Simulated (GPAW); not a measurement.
## GPAW run on PbS (Fm-3m, 2 atoms in the cell): self-consistent single point

Method: PBEsol, GPAW PAW datasets PBEsol (made by gpaw-setup) (plane waves; GPAW 25.7.0).

The input file:

```python
from ase import Atoms
from ase.units import GPa
from gpaw import GPAW, PW, FermiDirac

atoms = Atoms(['Pb', 'S'],
              cell=[[0.000000, 2.955150, 2.955150],
                    [2.955150, 0.000000, 2.955150],
                    [2.955150, 2.955150, 0.000000]],
              scaled_positions=[[0.000000, 0.000000, 0.000000],
                                [0.500000, 0.500000, 0.500000]],
              pbc=True)

calc = GPAW(mode=PW(600),
            xc='PBEsol',
            kpts={'size': (6, 6, 6), 'gamma': True},
            occupations=FermiDirac(0.02),
            nbands=-4,
            convergence={'density': 1e-05, 'energy': 1e-05, 'bands': -2},
            symmetry={'symmorphic': False, 'tolerance': 0.0005},
            maxiter=100)

atoms.calc = calc

energy = atoms.get_potential_energy()
print('Energy (eV):', round(energy, 6))
forces = atoms.get_forces()
print('Forces (eV/Ang):')
print(forces.round(5))
stress = atoms.get_stress()
print('Stress (GPa, Voigt):', (stress / GPa).round(4))
```

Log, with long lists cut:

```
Input parameters:
  convergence: {bands: -2,
                density: 1e-05,
                energy: 1e-05}
  kpts: {gamma: True,
         size: (6, 6, 6)}
  maxiter: 100
  mode: {ecut: 600.0,
         name: pw}
  nbands: -4
  occupations: {fixmagmom: False,
                name: fermi-dirac,
                width: 0.02}
  symmetry: {symmorphic: False,
             tolerance: 0.0005}
  xc: PBEsol

species:
  Pb:
    name: Lead
    Z: 82.0
    valence: 14
    core: 68
    charge: 0.0
    file: Pb.PBEsol.gz

    # Using partial waves for Pb as LCAO basis

  S:
    name: Sulfur
    Z: 16.0
    valence: 6
    core: 10
    charge: 0.0
    file: S.PBEsol.gz

    # Using partial waves for S as LCAO basis

Reference energy: -577963.193590  # eV

Spin-paired calculation

Convergence criteria:
 Maximum [total energy] change in last 3 cyles: 1e-05 eV / valence electron
 Maximum integral of absolute [dens]ity change: 1e-05 electrons / valence electron
 Maximum integral of absolute [eigenst]ate change: 4e-08 eV^2 / valence electron
 Maximum number of scf [iter]ations: 100

Symmetries present (total): 48
Symmetries with fractional translations: 0
216 k-points: 6 x 6 x 6 Monkhorst-Pack grid + [1/12,1/12,1/12]
16 k-points in the irreducible part of the Brillouin zone
       k-points in crystal coordinates                weights
   0:     0.00000000    0.00000000    0.00000000          1/216
   1:     0.16666667    0.16666667    0.00000000          6/216
   2:     0.16666667    0.16666667    0.16666667          8/216
   [... 7 lines left out ...]
          ...
  15:     0.50000000    0.50000000    0.50000000          4/216

Wave functions: Plane wave expansion
  Cutoff energy: 600.000 eV
  Number of coefficients (min, max): 1700, 1759
  Pulay-stress correction: 0.000000 eV/Ang^3 (de/decut=0.000000)

Occupation numbers: Fermi-Dirac:
  width: 0.0200  # eV

Eigensolver

Densities:
  Coarse grid: 24*24*24 grid
  Fine grid: 48*48*48 grid
  Total Charge: 0.000000

Density mixing:
  Method: separate
  Backend: pulay
  Linear mixing parameter: 0.05
  old densities: 5
  Damping of long wavelength oscillations: 50

Hamiltonian:
  XC and Coulomb potentials evaluated on a 48*48*48 grid
  External potential:
    NoExternalPotential

XC parameters: PBEsol with 2 nearest neighbor stencil

Number of atoms: 2
Number of atomic orbitals: 13
Number of bands in calculation: 14
Number of valence electrons: 20
Bands to converge: 12

Density initialized from atomic densities
  13 bands from LCAO basis set
  1 band from random numbers

Atomic positions and initial magnetic moments

Positions:
   0 Pb     0.000000    0.000000    0.000000    ( 0.0000,  0.0000,  0.0000)
   1 S      2.955150    2.955150    2.955150    ( 0.0000,  0.0000,  0.0000)

Unit cell:
           periodic     x           y           z      points  spacing
  1. axis:    yes    0.000000    2.955150    2.955150    24     0.1422
  2. axis:    yes    2.955150    0.000000    2.955150    24     0.1422
  3. axis:    yes    2.955150    2.955150    0.000000    24     0.1422

  Lengths:   4.179213   4.179213   4.179213
  Angles:   60.000000  60.000000  60.000000

Effective grid spacing dv^(1/3) = 0.1551

     iter     time        total  log10-change:
                         energy   eigst   dens
iter:   1 --:--:--   -10.038206   +0.47
iter:   2 --:--:--    -9.958835   -0.48  -1.19
iter:   3 --:--:--    -9.696944   -1.02  -1.24
iter:   4 --:--:--    -9.692787   -1.04  -1.55
iter:   5 --:--:--    -9.679295   -2.44  -1.73
iter:   6 --:--:--    -9.676096   -2.94  -2.18
iter:   7 --:--:--    -9.675994   -4.19  -2.88
iter:   8 --:--:--    -9.676757   -4.05  -2.93
iter:   9 --:--:--    -9.676026   -4.21  -2.69
iter:  10 --:--:--    -9.676017   -6.05  -3.42
iter:  11 --:--:--    -9.676022c  -6.10  -3.74
iter:  12 --:--:--    -9.676017c  -6.44  -3.81
iter:  13 --:--:--    -9.676017c  -8.02c -4.46
iter:  14 --:--:--    -9.676018c  -8.77c -4.70
iter:  15 --:--:--    -9.676018c  -9.27c -4.82
iter:  16 --:--:--    -9.676018c  -8.93c -4.89
iter:  17 --:--:--    -9.676018c  -9.76c -4.90
iter:  18 --:--:--    -9.676018c  -8.82c -4.99
iter:  19 --:--:--    -9.676018c  -9.10c -5.06c

Converged after 19 iterations.

Dipole moment: (-0.000000, -0.000000, 0.000000) |e|*Ang

Energy contributions relative to reference atoms: (reference = -577963.193590)

Kinetic:        +16.079316
Potential:      -16.753495
External:        +0.000000
XC:              -9.027115
Entropy (-ST):   -0.000132
Local:           +0.025342
SIC:             +0.000000
--------------------------
Free energy:     -9.676084
Extrapolated:    -9.676018

Showing only first 2 kpts
 Kpt  Band  Eigenvalues  Occupancy
  0     8      4.00732    2.00000
  0     9      4.00732    2.00000
  0    10     11.40730    0.00000
  0    11     11.40730    0.00000

  1     8      3.65837    2.00000
  1     9      5.13653    2.00000
  1    10      8.47987    0.00000
  1    11     10.99800    0.00000

Fermi level: 6.37155

Gap: 0.161 eV
Transition (v -> c):
  (s=0, k=15, n=9, [0.50, 0.50, 0.50]) -> (s=0, k=15, n=10, [0.50, 0.50, 0.50])
No difference between direct/indirect transitions
Energy (eV): -9.676018

Forces in eV/Ang:
  0 Pb    0.00000   -0.00000   -0.00000
  1 S     0.00000    0.00000    0.00000

Stress tensor:
     0.003179     0.000000     0.000000
     0.000000     0.003179    -0.000000
     0.000000    -0.000000     0.003179
Stress (GPa, Voigt): [ 0.5093  0.5093  0.5093 -0.      0.      0.    ]
```

The run converged in 19 iterations. GPAW prints stress with tension positive.

The starting cell has typed, rounded lattice constants, without a prior relaxation at this level. Its lattice was rescaled by up to half a per cent. Spin-orbit coupling is off.
